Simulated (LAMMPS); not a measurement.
One boundary with several potentials: a twist boundary about [110] in Mo (bcc), boundary plane (110), in-plane axes [1-12] of one grain along [-112] of the other, Σ3.

Models:
- MEAM MoCoNiVFeAlCr_2nn.meam: classical force field (static), pair style meam, file MoCoNiVFeAlCr_2nn.meam (LAMMPS); Wang, J., Kwon, H., Kim, H.S. et al. A neural network model for high entropy alloy design. npj Comput Mater 9, 60 (2023).
- SNAP Mo_Chen_PRM2017.snap: machine-learned potential (static), pair style snap, file Mo_Chen_PRM2017.snap (LAMMPS)
- SNAP Mo_Zuo_JPCA2020.quadratic.snap: machine-learned potential (static), pair style snap, file Mo_Zuo_JPCA2020.quadratic.snap (LAMMPS); Y. Zuo, C. Chen, X, Li, Z. Deng, Y. Chen, J. Behler, G. Csányi, A. V. Shapeev, A. P. Thompson, M. A. Wood, S. P. Ong, "Performance and Cost Assessment of Machine Learning Interatomic Potentials" J. Phys. Chem. A 124, 4, 731-745 (2020)
- SNAP Mo_Zuo_JPCA2020.snap: machine-learned potential (static), pair style snap, file Mo_Zuo_JPCA2020.snap (LAMMPS); Y. Zuo, C. Chen, X, Li, Z. Deng, Y. Chen, J. Behler, G. Csányi, A. V. Shapeev, A. P. Thompson, M. A. Wood, S. P. Ong, "Performance and Cost Assessment of Machine Learning Interatomic Potentials" J. Phys. Chem. A 124, 4, 731-745 (2020)

```json
[
 {"potential": "MEAM MoCoNiVFeAlCr_2nn.meam", "energy": "0.459 J/m²", "excess volume": "0.04 Å", "lattice constant": "3.147 Å"},
 {"potential": "SNAP Mo_Chen_PRM2017.snap", "energy": "0.806 J/m²", "excess volume": "0.13 Å", "lattice constant": "3.160 Å"},
 {"potential": "SNAP Mo_Zuo_JPCA2020.quadratic.snap", "energy": "0.671 J/m²", "excess volume": "0.08 Å", "lattice constant": "3.170 Å"},
 {"potential": "SNAP Mo_Zuo_JPCA2020.snap", "energy": "0.709 J/m²", "excess volume": "0.06 Å", "lattice constant": "3.169 Å"}
]
```
